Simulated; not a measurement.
# YN: transverse stress against strain

YN (rock salt, Fm-3m, 14.759 Å³/atom at rest, cube axes along x, y and z) under a strain ε along a cube axis (axis z), the other axes held. PBE in a plane-wave DFT program (PAW, default set), 420 eV, 12×12×12 Γ-centred mesh, Fermi-Dirac smearing 0.05 eV; ions are relaxed within the symmetry of each cell. Stress is positive for a compressed cell.

Here s stands for strain and y for stress xx.

| strain (%) | stress xx (GPa) |
|---|---|
| -3.00 | ? |
| -1.50 | 1.27 |
| -1.00 | 0.84 |
| -0.50 | 0.41 |
| 0.00 | 0.00 |
| 0.50 | -0.41 |
| 1.00 | -0.81 |
| 1.50 | -1.20 |

Problem. Using a straight line, estimate the missing y at s = -3.00 from the other rows, showing the fit.

Solution. Means: s 0, y 0.014. About the means, the sum of products is -5.7650 and the sum of squares of s is 7.0000; the slope is their ratio. Least squares gives y = 0.014 - 0.8236·s. Residuals (row less fit): 0.021, 0.002, -0.016, -0.014, -0.012, 0.000, 0.021; standard error 0.017 (degrees of freedom: 5). The slope gives the elastic constant C12 = 82 ± 0.7 GPa. At the withheld row, y = 0.014 - 0.8236 × (-3.0) = 2.485 GPa. The calculation gives 2.62 GPa, 0.135 GPa above the prediction (3.5 % of the range of y in the table). The row lies outside the fitted rows, so this is an extrapolation. From the scatter of the fitted rows alone, a prediction at this place has a standard error of 0.027 GPa, so the miss is 5.0 times that.

One order more, fitted to all 13 runs of the series, follows each within 0.01, so the miss is the next term of a smooth law. This level leaves no gap over 0.05 eV at strain -3.00, where the mesh may be coarse. Rows are the converged runs of the series near zero and its far end; series whose fitted rows scatter by over a few per cent of the range, as at a crossing or softening among them, aren't shown in this form. Most that stay on the fit to the last digits aren't either.
